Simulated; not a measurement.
# Step by step: energy of configuration A over configuration B

Subject: the energy of configuration A over configuration B. The value is E(A) − E(B).

A: a supercell of 96 sites of BaF2 (fluorite, Fm-3m) with Y on a Ba site (8 F at 2.25–2.38 Å); F off the lattice sites (3 Ba at 2.73 Å and 8 F at 2.79–3.18 Å); the closest two of these centres are 5.1 Å apart; spin state with PBE: run without spin.

B: a supercell of 96 sites of BaF2 (fluorite, Fm-3m) with Y on a Ba site (8 F at 2.35–2.40 Å); F off the lattice sites (5 Ba at 2.74–2.96 Å and 8 F at 2.76–2.89 Å); the closest two of these centres are 3.4 Å apart; spin state with PBE: run without spin.

Setting: static, neutral cells (PAW) whose structures rest at the PBE level. The program runs with its default PAW set. Other levels take these structures. The lattices are those relaxed with PBE, so at other levels the solids can be strained, which adds to the spread. Larger cells are relaxed from a start prepared with the learned potential CHGNet, on a coarser mesh till forces fall under 0.03 eV/Å, which some starts already meet. A dispersion term (D3(BJ), or D4 for r2SCAN) was computed beside these levels and is taken off wherever the name lacks it. The runs are scalar-relativistic, without spin-orbit coupling. Cell A has symmetry R3m within 0.02 Å and got no random move, so less symmetric positions, which may lie lower, weren't tried. Cell B has symmetry P4mm within 0.02 Å and got no random move, so less symmetric positions, which may lie lower, weren't tried.

Total energies of the cells in eV, at zero smearing width. They compare only within one column; the weights balance every element.

```
cell                atoms  weight            PBE      r2SCAN+D4
------------------  -----  ------  -------------  -------------
A: BaF2:F_i + Y_Ba     97      +1  -241025.94919  -241613.68193
B: BaF2:F_i + Y_Ba     97      −1  -241025.61753  -241613.36194
```

PBE: (-241025.94919) − (-241025.61753) = -0.332 eV.

r2SCAN+D4: (-241613.68193) − (-241613.36194) = -0.320 eV.

What follows from the PBE value: With equal degeneracies and no entropy terms, the ratio of A to B in equilibrium is exp(−ΔE/k_BT) with ΔE = -0.332 eV: 3.8×10^5 at 300 K and 47 at 1000 K.
